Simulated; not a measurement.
A 55-atom cell of Se interstitial in trigonal Se, charge −1, off equilibrium (a step of a relaxation). Level of theory: PBE-D3(BJ), PAW (plane waves to 420 eV). 2×2×2 Γ-centred k-points, spin-polarised from a moment of 1 μB, which was not kept: the relaxation ended non-magnetic, with partly filled bands. The relaxation began from the geometry relaxed at the charge before, with small random moves. Other starts of this defect can end lower.

```
55
Lattice="12.200 0.000 0.000 -6.100 10.566 0.000 0.000 0.000 10.260" Properties=species:S:1:pos:R:3 pbc="T T T"
Se    -0.522     0.806     3.335
Se     1.018    -0.133     1.665
Se     2.019     2.562     0.015
Se    -0.483     0.799     8.546
Se     0.999     0.010     6.784
Se     1.636     2.662     5.068
Se    -2.917     4.452     3.723
Se    -0.881     4.226     2.567
Se    -0.481     6.145     0.051
Se    -2.719     4.464     8.478
Se    -1.193     3.485     6.862
Se    -0.453     6.129     5.085
Se    -4.671     7.984     3.445
Se    -3.131     7.064     1.779
Se    -2.537     9.628    -0.035
Se    -4.584     7.981     8.571
Se    -3.087     7.111     6.829
Se    -2.575     9.649     5.059
Se     3.603     0.831     3.370
Se     5.087    -0.061     1.663
Se     5.696     2.686    -0.031
Se     3.643     0.780     8.480
Se     5.116    -0.149     6.741
Se     5.606     2.604     5.135
Se     1.956     4.392     3.393
Se     3.490     3.492     1.715
Se     3.586     6.131    -0.018
Se     1.652     4.271     8.574
Se     3.131     3.466     6.819
Se     3.636     6.179     5.149
Se    -0.438     7.892     3.410
Se     1.094     7.050     1.690
Se     1.423     9.537    -0.054
Se    -0.487     7.783     8.525
Se     1.067     6.940     6.824
Se     1.525     9.590     5.073
Se     7.620     0.782     3.365
Se     9.062    -0.083     1.606
Se     9.193     2.594    -0.269
Se     7.452     0.655     8.438
Se     9.120    -0.106     6.813
Se     9.502     2.535     5.213
Se     5.678     4.395     3.467
Se     7.195     3.529     1.737
Se     7.614     6.215     0.018
Se     5.580     4.437     8.527
Se     7.088     3.505     6.847
Se     7.457     6.302     5.215
Se     3.553     7.897     3.402
Se     5.078     7.027     1.692
Se     5.594     9.574    -0.054
Se     3.490     7.892     8.559
Se     5.097     7.121     6.886
Se     5.561     9.706     5.083
Se    -0.836     2.625     0.615
```

**Question.** Which atoms (counted from 1) feel the largest forces, and how much energy is released by the end of this relaxation?

**Answer.** 
| atom | Fx | Fy | Fz | size (eV/Å) |
|---|---|---|---|---|
| Se7 | -0.07 | -0.19 | -0.20 | 0.29 |
| Se5 | 0.20 | -0.09 | -0.13 | 0.26 |
| Se55 | -0.11 | 0.10 | 0.15 | 0.22 |
| Se26 | 0.12 | 0.12 | 0.07 | 0.18 |
| Se39 | 0.16 | 0.06 | 0.05 | 0.18 |
| Se4 | -0.10 | 0.05 | 0.13 | 0.17 |
Relaxation lowers the energy by 0.075 eV.
